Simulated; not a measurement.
**Hypothetical zinc blende TlBr, alloy series**

Base system: TlBr in the zinc blende structure (space group F-43m, No. 216; a hypothetical phase, not in the database extracts checked).

```
TlBr
1.0
    0.00000     3.75089     3.75089
    3.75089     0.00000     3.75089
    3.75089     3.75089     0.00000
Br Tl
1 1
Direct
  0.75000   0.75000   0.75000
  0.00000   0.00000   0.00000
```

The other end (x = 1) is TlF in the zinc blende structure (space group F-43m, No. 216; a hypothetical phase, not in the database extracts checked): 29.21 Å³/atom, gap 3.19 eV; this end may not be an ambient phase.

F replaces a fraction x of Br; each row is one arrangement (x, atoms in the cell, starting space group or random), fully relaxed.

Calculations: PBE, spin-orbit coupling left out.

For the base:

| Property | Result |
|---|---|
| Band gap | 2.95 eV |

### Question
The aim is a band gap between 1.88 eV and 1.98 eV. Which of these changes reaches it?
A) x(F) = 0.25, 8 atoms, Pmm2
B) x(F) = 0.25, 8 atoms, P-43m
C) x(F) = 0.75, 8 atoms, I-42m
D) x(F) = 0.667, 6 atoms, Imm2
E) x(F) = 0.5, 4 atoms, P-4m2

### Answer
A, x(F) = 0.25, 8 atoms, Pmm2. It gives 1.92 eV; x(F) = 0.75, 8 atoms, I-42m gives 2.54 eV; x(F) = 0.25, 8 atoms, P-43m gives 2.76 eV; x(F) = 0.5, 4 atoms, P-4m2 gives 2.21 eV; x(F) = 0.667, 6 atoms, Imm2 gives 2.32 eV. Changes not listed may reach it too

These are small ordered cells, not random alloys; other orderings at the same x differ. With Tl present, leaving out spin-orbit coupling can change the band edges. Whether these cells are dynamically stable was not tested. Under x(F) = 0.25, 8 atoms, Pmm2 and x(F) = 0.667, 6 atoms, Imm2 the cell changed shape so far that it is another structure.
